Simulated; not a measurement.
Starting structure for a constructed model of the (111) surface of fcc Ir, a layer of In in place of the third plane (bottom of the slab: a bare face, its two planes held).

```xyz
6
Lattice="2.7372 0.0000 0.0000 -1.3686 2.3705 0.0000 0.0000 0.0000 27.5000" Properties=species:S:1:pos:R:3 pbc="T T T"
Ir     0.0000     1.5803     8.1567
Ir     1.3686     0.7902    10.3916
Ir     0.0000     0.0000    12.6265
In     0.0000     1.5803    14.8675
Ir     1.3686     0.7902    17.1084
Ir     0.0000     0.0000    19.3433
```

The numbers are results of PBE (plane waves to 420 eV, PAW), not measurements.

Set-up: 6 atoms, 11.2 Å thick at the start with caps and adatoms (thin: gaps and levels are the slab's own); mesh 16x16x1; 0.1 eV smearing; dipole correction on; 2 atoms held, the rest relaxed; start symmetry kept, larger cells not searched; no spin, no spin-orbit, no U. Held atoms (counted from 1): 1, 2.

Q: Which atoms move most when this structure relaxes, how far, and what energy is gained?

A: the energy falls by 0.21 eV. In PBE it lies 0.29 eV a 1x1 cell over the lowest computed structure of the same composition (a layer of In in place of the second plane). Moves over a fifth of the largest (Å, atoms counted from 1):

| atom | Δx | Δy | Δz |
|---|---|---|---|
| Ir5 | 0.00 | 0.00 | 0.36 |
| Ir6 | 0.00 | 0.00 | 0.31 |
| In4 | 0.00 | 0.00 | 0.17 |

Path of the relaxation:

```json
[
 {"step": "1", "E − E_final (eV)": "0.208", "largest force component (eV/Å)": "1.510"},
 {"step": "2", "E − E_final (eV)": "0.076", "largest force component (eV/Å)": "0.785"},
 {"step": "3", "E − E_final (eV)": "0.002", "largest force component (eV/Å)": "0.056"},
 {"step": "4", "E − E_final (eV)": "0.000", "largest force component (eV/Å)": "0.007"}
]
```
